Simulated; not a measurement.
```xyz
25
Lattice="19.5000 0.0000 0.0000 0.0000 19.5000 0.0000 0.0000 0.0000 2.8084" Properties=species:S:1:pos:R:3 pbc="T T T"
Au     4.9572     4.9572     0.0000
Au     4.5720     7.3534     1.4042
Au     4.5386     9.7500     0.0000
Au     4.5720    12.1466     1.4042
Au     4.9572    14.5428     0.0000
Au     7.3534     4.5720     1.4042
Au     7.2366     7.2366     0.0000
Au     7.1928     9.7500     1.4042
Au     7.2366    12.2634     0.0000
Au     7.3534    14.9280     1.4042
Au     9.7500     4.5386     0.0000
Au     9.7500     7.1928     1.4042
Au     9.7500     9.7500     0.0000
Au     9.7500    12.3072     1.4042
Au     9.7500    14.9614     0.0000
Au    12.1466     4.5720     1.4042
Au    12.2634     7.2366     0.0000
Au    12.3072     9.7500     1.4042
Au    12.2634    12.2634     0.0000
Au    12.1466    14.9280     1.4042
Au    14.5428     4.9572     0.0000
Au    14.9280     7.3534     1.4042
Au    14.9614     9.7500     0.0000
Au    14.9280    12.1466     1.4042
Au    14.5428    14.5428     0.0000
```

These are PBE (plane waves to 420 eV, PAW) values and carry that method's errors. Mesh 1×1×16. No spin polarisation. Periodic along z alone, with about 11 Å of vacuum beside it. A model structure. Symmetry and one short period hold its shape; lower forms weren't sought. Values not marked SOC lack spin–orbit coupling. Buckling under compression is shut out by symmetry and the short period.

Q: Say what this body is, and give its properties.

A: Bare Au wire along [100], 25 atoms a period. An idealised model, cut from the bulk lattice.
```
Property                                                        Value
-----------------------------------------------  --------------------
largest distance between nuclei across the axis               13.56 Å
energy over the bulk Au                                 +245 meV/atom
PBE gap                                          none (under 0.01 eV)
work function (PBE)                                           5.12 eV
axial stiffness dF/dε                                          263 nN
```
